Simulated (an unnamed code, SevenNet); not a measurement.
For quartz-high SiO2 (high-temperature phase), the machine-learned potential SevenNet-l3i5 (trained on PBE and PBE+U data) gives:

```
Property                          Value
------------------------------  -------
equilibrium lattice constant a  5.107 Å
c axis length                   5.587 Å
```

Q: What does r²SCAN in the unnamed code (plane waves, PAW) give for the same quantities?

A: 
- lattice constant a: 5.060 Å (decreases by 0.9 %)
- lattice parameter c: 5.541 Å (decreases by 0.8 %)

Changes are worked out from the printed values.

Unless a cell is named, each level is at its own relaxed cell (SevenNet-l3i5 14.02, r²SCAN 13.65 Å³/atom).

Caveats: symmetry holds this phase in the static calculation, where it need not be a minimum (r²SCAN). The unnamed code's density-functional and Hartree–Fock values are scalar-relativistic unless marked +SOC, with PAW data made under PBE.

The unnamed code is an electronic-structure program.
